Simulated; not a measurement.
Band-edge transport in semiconductors and insulators: BeO (P6_3mc) under several functionals (unnamed code without spin-orbit coupling). The PBE cell:

```cif
data_Be2O2
_chemical_formula_sum 'Be2 O2'
_space_group_name_H-M_alt 'P 1'
_space_group_IT_number 1
_cell_length_a 2.71178
_cell_length_b 2.71178
_cell_length_c 4.40447
_cell_angle_alpha 90.000
_cell_angle_beta 90.000
_cell_angle_gamma 120.000
loop_
_space_group_symop_operation_xyz
  'x, y, z'
loop_
_atom_site_label
_atom_site_type_symbol
_atom_site_fract_x
_atom_site_fract_y
_atom_site_fract_z
_atom_site_occupancy
Be1 Be 0.33333 0.66667 0.99986 1
Be2 Be 0.66667 0.33333 0.49986 1
O1 O 0.33333 0.66667 0.37764 1
O2 O 0.66667 0.33333 0.87764 1
```

| Functional | cell relaxed with | volume (Å³/atom) | band gap | electron conductivity mass | hole conductivity mass | Seebeck coefficient, n-type 1e19 cm⁻³ |
|---|---|---|---|---|---|---|
| PBE | PBE | 7.01 | 7.45 eV | 0.60 mₑ | 1.87 mₑ | -232 μV/K |
| PBEsol | PBEsol | 6.87 | 7.51 eV | 0.61 mₑ | 1.85 mₑ | -234 μV/K |
| r2SCAN | PBEsol | 6.87 | 8.53 eV | 0.60 mₑ | 1.78 mₑ | -233 μV/K |

For the band gap, PBE gives 7.45 eV and r2SCAN 8.53 eV: PBE lies 13 % below.

Masses are for dilute carriers at 300 K, harmonic means over directions unless an axis is named. Seebeck coefficients are for the stated density at 300 K, with one relaxation time for all states and whether or not that doping can be reached. Spin-orbit coupling is left out.
